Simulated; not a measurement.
Point defects in ZnTe

Base system: an 8-atom supercell of ZnTe in the zinc blende structure (space group F-43m, No. 216) at its relaxed geometry.

```yaml
crystal:
  lattice:
    - [-6.17910, 0.00000, 0.00000]
    - [0.00000, 0.00000, 6.17910]
    - [0.00000, 6.17910, 0.00000]
  atoms:
    - { symbol: Te, position: [0.25000, 0.75000, 0.75000] }
    - { symbol: Te, position: [0.75000, 0.75000, 0.25000] }
    - { symbol: Te, position: [0.75000, 0.25000, 0.75000] }
    - { symbol: Te, position: [0.25000, 0.25000, 0.25000] }
    - { symbol: Zn, position: [0.00000, 0.00000, 0.00000] }
    - { symbol: Zn, position: [0.50000, 0.00000, 0.50000] }
    - { symbol: Zn, position: [0.50000, 0.50000, 0.00000] }
    - { symbol: Zn, position: [0.00000, 0.50000, 0.50000] }
```

One neutral defect a cell, atoms relaxed at fixed cell.

Calculations: PBE, no SOC.

| case | pressure | largest displacement of a host atom from its site in the perfect cell |
|---|---|---|
| perfect supercell | 0.0 GPa | – |
| Zn on a Te site (antisite) | -0.6 GPa | 0.04 Å |
| Li interstitial (started 2.68 Å from the nearest host atom) | 3.2 GPa | 0.03 Å |
| Te vacancy | -0.8 GPa | 1.56 Å |
| Zn interstitial (started 2.52 Å from the nearest host atom), symmetric start | 5.0 GPa | 0.05 Å |

The magnetic state is the one reached from the starting moments; the real material's order can differ, and small cells can't hold many antiferromagnetic ones. In so small a cell the defect repeats every few ångströms: this is an ordered compound, not a dilute defect. The mesh was chosen for an insulator and is coarse for the gapless case. Defects with a symmetric start kept the site's symmetry and may sit on a saddle; the others started slightly shaken. Starting moments died away, wholly or in part, for Zn on a Te site (antisite), Li interstitial (started 2.68 Å from the nearest host atom), Te vacancy and Zn interstitial (started 2.52 Å from the nearest host atom); another magnetic solution may exist.
